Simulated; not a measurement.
# Stacking variants in hypothetical P6_3/mmc SnSe2

The parent structure is SnSe$_{2}$ in the 2H-MoS2 type structure (space group P6_3/mmc, No. 194; a = 3.833 Å, c = 11.507 Å; a hypothetical phase, not in the database extracts checked; layered, stacked along the Cartesian z axis).

Each stacking is fully relaxed; a/√3 is a third of the long diagonal of a hexagonal layer's cell, and shifts in brackets are in units of the in-plane vectors.

All numbers come from an electronic-structure code, PBE-D3(BJ), PAW, cutoff 420 eV, scalar-relativistic without spin-orbit coupling.

Notes on the quantities. energy relative to the base: σ→0; to 0.01 eV only: unlike meshes or grids.

| change | band gap | energy relative to the base | density |
|---|---|---|---|
| base | zero | 0.00 eV/atom | 6.27 g/cm³ |
| one layer a cell, next layer not shifted, start P-6m2 | 0.33 eV | -0.05 eV/atom | 5.29 g/cm³ |
| two layers a cell, second turned by 180° and shifted by a/√3 the other way, start P6_3/mmc | zero | -0.02 eV/atom | 6.34 g/cm³ |
| one layer a cell, next layer shifted by a/√3 one way, start R3m | zero | -0.01 eV/atom | 6.31 g/cm³ |
| two layers a cell, second shifted by a/√3 one way, start P-6m2 | zero | 0.00 eV/atom | 6.30 g/cm³ |
| two layers a cell, second turned by 180° and shifted by a/√3 one way, start P6_3/mmc | zero | 0.00 eV/atom | 5.34 g/cm³ |

In the two rows with densities near 5.3 g/cm³, Se atoms of neighbouring layers face each other and have bonded into Se–Se pairs during relaxation, so these are bonded networks, no longer separate layers. In the base, too, the layers sit close, with Se–Se contacts of 3.18 Å between them.

No phonon test of stability was made. All final runs are without spin polarisation.
